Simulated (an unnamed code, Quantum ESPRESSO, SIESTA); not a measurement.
Code comparison for MgF₂ (P1, 6 atoms in the cell)

Self-consistent single point, at a second geometry (atoms moved at random). First geometry:

```
CELL_PARAMETERS angstrom
      4.57943     0.00000     0.00000
      0.00000     4.66913     0.00000
      0.00000     0.00000     3.04935
ATOMIC_POSITIONS crystal
  Mg 0.50000 0.50000 0.50000
  Mg 0.00000 0.00000 0.00000
  F  0.78583 0.17982 0.50000
  F  0.21417 0.82018 0.50000
  F  0.28583 0.32018 0.00000
  F  0.71417 0.67982 0.00000
```

Second geometry:
```
MgF2
1.0
    4.57943     0.00000     0.00000
    0.00000     4.66913     0.00000
    0.00000     0.00000     3.04935
Mg F
2 4
Direct
  0.51233   0.49919   0.49406
  0.99854   0.02147   0.01281
  0.78592   0.16699   0.48707
  0.21788   0.82252   0.50200
  0.28730   0.32054   0.00041
  0.69804   0.66929   0.00365
```

Shared settings, as the unnamed code writes them: kpoints.mp_grid.grid = 6 6 9; scf.occupations.method = fixed. Potentials and cutoffs stand in the table.

```json
[
 {"code": "unnamed code", "model": "LDA (PW92), PAW files made with PBE", "ΔF from the first geometry (meV/atom)": "28.3", "pressure (GPa)": "-3.54", "largest force (eV/Å)": "1.442", "gap on the mesh (eV)": "6.657", "cutoff": "default"},
 {"code": "SIESTA", "model": "LDA PW92, numerical atomic orbitals DZP, PseudoDojo LDA standard norm-conserving potentials (rewritten from UPF to PSML)", "ΔF from the first geometry (meV/atom)": "30.4", "pressure (GPa)": "-6.87", "largest force (eV/Å)": "1.615", "gap on the mesh (eV)": "6.397", "cutoff": "grid 300 Ry"},
 {"code": "Quantum ESPRESSO", "model": "LDA (PZ), GBRV 1.5 ultrasoft (LDA) pseudopotentials", "ΔF from the first geometry (meV/atom)": "28.8", "pressure (GPa)": "-3.32", "largest force (eV/Å)": "1.462", "gap on the mesh (eV)": "6.633", "cutoff": "40 Ry"}
]
```

Size of the force on each atom (eV/Å): Sizes of forces hide their directions.

| code | Mg1 | Mg2 | F3 | F4 | F5 | F6 |
|---|---|---|---|---|---|---|
| unnamed code | 0.847 | 1.442 | 0.838 | 0.337 | 0.167 | 1.031 |
| SIESTA | 0.942 | 1.615 | 0.916 | 0.368 | 0.254 | 1.123 |
| Quantum ESPRESSO | 0.858 | 1.462 | 0.855 | 0.333 | 0.169 | 1.051 |

Gaps are read on the mesh.

The spread over the programs that give each value: ΔF from the first geometry within 2.1 meV/atom; pressure within 3.55 GPa; largest force within 0.173 eV/Å; gap on the mesh within 0.260 eV.

SIESTA uses small atom-centred bases, whose incompleteness enters pressures, forces and empty levels differently from a plane-wave cutoff. The unnamed code's pressure is given at a fixed set of plane waves, as the other plane-wave codes print theirs; with its correction for the finite basis it is -2.93 GPa (the shift of 0.61 GPa shows how far the cutoff is from converged). The same LDA comes in different parametrisations, which differ slightly. In the pressure, SIESTA (by 3.44) lies more than 1 GPa from the median of the plane-wave programs. In the gap, SIESTA (by 0.248) lies more than 0.12 eV from the median of the plane-wave programs. In the force vectors, SIESTA (by 0.170) lies more than 0.08 eV/Å from the median of the plane-wave programs.

The starting cell comes from a database of computed structures (which also holds hypothetical and non-ambient phases and stackings), without a prior relaxation at this level. Its lattice was rescaled by a random factor within 2.5 % of one. For this run, on top of that: atoms moved at random.

Left out of this page: CP2K (unsound by tests on forces, stress, charge or solver warnings).

Keys are those of the unnamed code.
